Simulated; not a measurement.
Start from BeSe in the zinc blende structure (space group F-43m, No. 216; a = 5.129 Å). Axes: x, y, z lie along the cube axes.

Computed with PBEsol, PAW, 420 eV (no spin-orbit coupling), earlier PAW set.

Base values:

| Item | Result |
|---|---|
| Electron mass | 0.84 mₑ along k, 0.26 mₑ across (at X) |

Now apply this change: biaxial strain −3.08 %, plane normal [001], relaxed out of plane (Cartesian); in-plane vectors clamped, the third vector and the atoms free.

Estimate the effect on the out-of-plane strain.

The out-of-plane strain is +2.44 %.

What happens to the electron mass?

The electron mass goes from 0.84 mₑ along k, 0.26 mₑ across (at X) to 0.79 mₑ along k, 0.27 mₑ across (at X).

The levels and masses belong to the bands next to the band gap. Masses are band curvatures over ±0.01 Å⁻¹ around the edge. Along k means along the line from Γ to the band edge. No phonon test of stability was made.
